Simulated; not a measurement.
Consider SnSe in the rock salt structure (space group Fm-3m, No. 225; a model cell).

```xyz
2
Lattice="0.0000 3.0304 3.0304 3.0304 0.0000 3.0304 3.0304 3.0304 0.0000" Properties=species:S:1:pos:R:3 pbc="T T T"
Sn     3.0304     3.0304     3.0304
Se     0.0000     0.0000     0.0000
```

Cartesian axes are those of the cell as printed.

Level of theory: PBE, without spin-orbit coupling.

Base values:

- Pressure = 0.0 GPa
- Shortest interatomic distance = 3.030 Å
- Band gap = zero

The change: tensor shear ε_yz = −1.16 % (engineering shear γ = -0.0232), atoms relaxed at fixed cell.

Task: What happens to the energy relative to the base?

Result: The energy grows by 0.9 meV/atom.

Task: What does the calculation give for the pressure after the change?

Result: The pressure (mean of the normal stresses, compression positive) stays 0.0 GPa.

Task: How does this affect the shortest interatomic distance?

Result: The shortest interatomic distance remains 3.030 Å.

Task: What happens to the band gap?

Result: The band gap stays zero.

The mesh was chosen for an insulator and is coarse for the gapless case. The cells carry an imposed strain or load. Stability against distortions was not tested. The base started in P3_121 and relaxed to Fm-3m at this level. The final runs are not spin-polarised. Gaps under 0.05 eV, about the width of the smearing, are given as zero. The zero or small gap of SnSe can change with the level of theory.
